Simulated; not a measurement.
Cost and result by functional for the adsorption energy of NH2 on the 1x1 (100) surface of monoclinic HfO2 (cut with top plane 2 O), one in a 1x1 cell, started at the site 'hollow O-O-O over O at depth 6.8 Å', in the program (plane waves, PAW). Single points on the PBE structure, on one kind of machine; costs are rough ratios of the slab run's core time (references not counted) to the cheapest single point. r2SCAN's cost holds its higher cutoff (500 against 420 eV). Differences are taken against r2SCAN for comparison alone: no measured value is at hand, so the table doesn't rank accuracy. The points keep PBE's geometry, so the relaxation of a polaron and the settling of charge on one site are left out.

Host crystal: monoclinic HfO2, with a band gap (PBE, scalar-relativistic without spin-orbit coupling).

Slab: 27 atoms, 9.3 Å thick at the start under the adsorbate (thin: gaps and levels are the slab's own); k 4x4x1, smearing 0.01 eV, dipole-corrected; 12 atoms held, the rest relaxed; no symmetry held; spin-polarised, ending with about 1.0 μB a cell; orders that need a larger cell were not tried, no spin-orbit, no U, no dispersion correction. At the end it is bonded to Hf. In PBE it is, or lies within 0.03 eV of, the lowest of the starts that converged. These notes are the PBE run's. RPBE: The program's check for a lower electronic state was not made. r2SCAN: The program's check for a lower electronic state was not made. Adsorption energies are against NH3(g) − ½ H2(g). A negative adsorption energy means that the adsorbate is more stable on the surface than in its reference.

```json
[
 {"functional": "RPBE", "relative cost": "1", "adsorption energy (eV)": "1.37", "less r2SCAN (eV)": "0.43"},
 {"functional": "r2SCAN", "relative cost": "1", "adsorption energy (eV)": "0.94", "less r2SCAN (eV)": "0.00"},
 {"functional": "PBE (the relaxed run's value)", "relative cost": "–", "adsorption energy (eV)": "1.22", "less r2SCAN (eV)": "0.28"}
]
```

The values span 0.43 eV, while the single points' costs differ by a factor of roughly 1. Differences are of unrounded values.

The program is a first-principles code.
